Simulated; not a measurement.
## SnF4 (space group I4/mmm, No. 139; layered, stacked along the Cartesian z axis)

```
SnF4
1.0
   -2.05266     2.05266     4.08828
    2.05266    -2.05266     4.08828
    2.05266     2.05266    -4.08828
Sn F
1 4
Cartesian
  0.00000   0.00000   0.00000
  0.00000   0.00000   6.28802
  0.00000   0.00000   1.88855
  0.00000   2.05266   0.00000
  2.05266   0.00000   0.00000
```

Computed with DFT with PBEsol, PAW potentials and a 420 eV plane-wave cutoff, scalar-relativistic without spin-orbit coupling. k-mesh 11×11×11 (Γ-centred); smearing 0.05 eV (Fermi–Dirac).

* **Volume per atom**: 13.78 Å³
* **Density**: 4.69 g/cm³
* **Band gap**: 3.29 eV, indirect, X → Γ
* **Electron mass**: 0.71 mₑ along c, 0.57 mₑ across
* **Lowest conduction-band minima above the VBM**: Γ 3.29 eV
* **Total energy**: -1830.446 eV/atom (σ→0; compares only within this code and set-up)

Masses are band curvatures over ±0.01 Å⁻¹ around the edge. Stability against distortions was not tested. No dispersion term is included in the PBEsol runs.
